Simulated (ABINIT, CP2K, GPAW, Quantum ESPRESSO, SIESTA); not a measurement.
# One structure in several programs: Ba (Im-3m, 1 atom in the cell)

Relaxation of cell and atoms.

```
CELL_PARAMETERS angstrom
     -2.50799     2.50799     2.50799
      2.50799    -2.50799     2.50799
      2.50799     2.50799    -2.50799
ATOMIC_POSITIONS crystal
  Ba 0.00000 0.00000 0.00000
```

Shared settings, as Quantum ESPRESSO writes them: occupations = smearing; smearing = gaussian; degauss = 0.0073499 Ry; K_POINTS = automatic 8 8 8 0 0 0. Potentials and cutoffs stand in the table.

```json
[
 {"code": "ABINIT", "model": "PBE, norm-conserving pseudopotentials (PseudoDojo nc-sr-05 PBE standard)", "final volume (Å³/atom)": "62.84", "cutoff": "56 Ry"},
 {"code": "Quantum ESPRESSO", "model": "PBE, PSlibrary PAW (PBE) pseudopotentials", "final volume (Å³/atom)": "63.10", "cutoff": "45 Ry"},
 {"code": "GPAW", "model": "PBE, GPAW PAW datasets PBE (gpaw-data 1.0.1)", "final volume (Å³/atom)": "63.10", "cutoff": "600 eV"},
 {"code": "SIESTA", "model": "GGA PBE, numerical atomic orbitals DZP, PseudoDojo PBE standard norm-conserving potentials (rewritten from UPF to PSML)", "final volume (Å³/atom)": "84.74", "cutoff": "grid 400 Ry"},
 {"code": "CP2K", "model": "PBE, GPW, DZVP-MOLOPT-SR-GTH basis, GTH-PBE potentials (GTH_POTENTIALS)", "final volume (Å³/atom)": "73.26", "cutoff": "grid 500 Ry"}
]
```

The spread over the programs that give each value: final volume within 21.90 Å³/atom. Quantum ESPRESSO and GPAW found the starting cell already within their thresholds and took no step, so their equal volumes are the starting one and not two independent minima.

SIESTA and CP2K use small atom-centred bases, whose incompleteness enters pressures, forces and empty levels differently from a plane-wave cutoff. SIESTA's basis has only 9 functions here, none of them d functions, which barium needs for its bonding, so its volume is no converged PBE value. CP2K's volume also lies far above those of the three plane-wave programs and shouldn't be taken as a converged PBE value either.

The starting cell has typed, rounded lattice constants, without a prior relaxation at this level. Its lattice was rescaled by a random factor within 2.5 % of one.
